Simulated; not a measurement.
**PbF2: pressure series**

Start from PbF₂ in the fluorite structure (space group Fm-3m, No. 225).

```
PbF2
1.0
    0.00000     3.00038     3.00038
    3.00038     0.00000     3.00038
    3.00038     3.00038     0.00000
Pb F
1 2
Direct
  0.00000   0.00000   0.00000
  0.75000   0.75000   0.75000
  0.25000   0.25000   0.25000
```

Cell and atoms are relaxed at each pressure.

Computed with PBE, PAW, 420 eV (without spin-orbit coupling).

| case | lattice parameter a | gap character | band gap |
|---|---|---|---|
| base | 11.340 bohr | indirect, W → X | 4.42 eV |
| pressure −2 GPa | … | … | 4.41 eV |
| pressure −1 GPa | 11.398 bohr | indirect, W → X | 4.42 eV |
| pressure 0.3 GPa | 11.323 bohr | indirect, W → X | 4.42 eV |
| pressure 0.7 GPa | 11.301 bohr | indirect, W → X | 4.42 eV |
| pressure 1.5 GPa | 11.259 bohr | indirect, W → X | 4.42 eV |
| pressure 3 GPa | 11.187 bohr | indirect, W → X | 4.42 eV |
| pressure 5 GPa | … | indirect, W → X | 4.41 eV |
| pressure 7.5 GPa | 11.002 bohr | indirect, W → X | 4.40 eV |
| pressure 10 GPa | 10.916 bohr | indirect, W → X | 4.39 eV |

Task: Complete the table.

Result: 
- pressure −2 GPa, lattice parameter a: 11.463 bohr
- pressure −2 GPa, gap character: indirect, L → X
- pressure 5 GPa, lattice parameter a: 11.099 bohr

With Pb present, leaving out spin-orbit coupling can change the band edges. Load acts through the strain it causes; cell and atoms are relaxed under it. No phonon test of stability was made. Competing high-pressure phases were not computed.
